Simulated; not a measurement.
SnO₂ under load (space group P4_2/mnm), the program with PBE, rigid bands. Condition of this run: biaxial stress in the c plane of -4 GPa (compression positive) (the target of the relaxation). Band gap 0.90 eV, N_c = 2.02e18 cm⁻³ and N_v = 4.98e19 cm⁻³ at 300 K, conductivity masses along z (a = (4.84, 0.00, 0.00) Å; b = (0.00, 4.84, 0.00) Å; c = (0.00, 0.00, 3.18) Å) of 0.178 mₑ (electrons) and 2.20 mₑ (holes). Take k_BT = 0.02585 eV.

Find the intrinsic carrier density and the intrinsic Fermi level.

n_i = √(N_c N_v) exp(−E_g/2k_BT) = 1.00e19 × exp(−17.41) = 2.8e11 cm⁻³. The level lies (k_BT/2) ln(N_v/N_c) = 41 meV from mid-gap (positive towards the conduction band). Each 0.1 eV added to the gap lowers n_i by a factor of 6.9.

A film of it is 5 nm thick, with its normal along the direction named. Estimate the confinement energies in an infinite well.

ħ²π²/(2m t²) = 0.376 eV·nm²/(m/mₑ × t²) gives 84.5 meV for electrons and 6.84 meV for holes, so the gap would widen to about 0.99 eV. Finite barriers and nonparabolic bands lower this, and with several valleys or bands the heaviest mass along the normal sets the lowest level, not this average.

What thermal injection velocity √(2k_BT/πm) limits a ballistic channel along the direction named?

1.28e7 cm/s for electrons and 3.63e6 cm/s for holes, a ratio of √(m_h/m_e) = 3.52, for dilute carriers.

Rigid bands with the computed gap. PBE puts the gap of SnO₂ far too low, so the real intrinsic density is smaller by many orders of magnitude. Masses take one relaxation time for all states. Spin-orbit coupling is left out; where it splits the top of the valence band, N_v and the p-type Seebeck coefficient come out somewhat high without it. Geometry: cell and atoms relaxed with PBEsol.
